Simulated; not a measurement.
Response to strain in CaS

The parent structure is CaS in the rock salt structure (space group Fm-3m, No. 225; a = 5.712 Å). Axes: x, y, z lie along the cube axes.

Strains are applied to the cell and any free atomic positions relax; under biaxial strain the out-of-plane vector relaxes too.

Computed with plane-wave PAW DFT at the PBE level (unnamed code 420 eV), without spin-orbit coupling.

```csv
"biaxial strain, plane normal [111], relaxed out of plane (%)",band gap (eV)
-2.5,2.22
-2.08,2.25
-1.67,2.28
-1.25,2.31
-0.83,?
-0.42,2.36
0,2.38
```

Task: Fit E_g = E₀ + Dε (ε in %) to the rows shown and predict the withheld row.

Result: Least squares on the printed values gives E₀ = 2.39 eV, D = 64.5 meV per % of strain (largest residual 0.01 eV); this predicts 2.33 eV, and the run gives 2.33 eV, in agreement.

Whether these cells are dynamically stable was not tested.
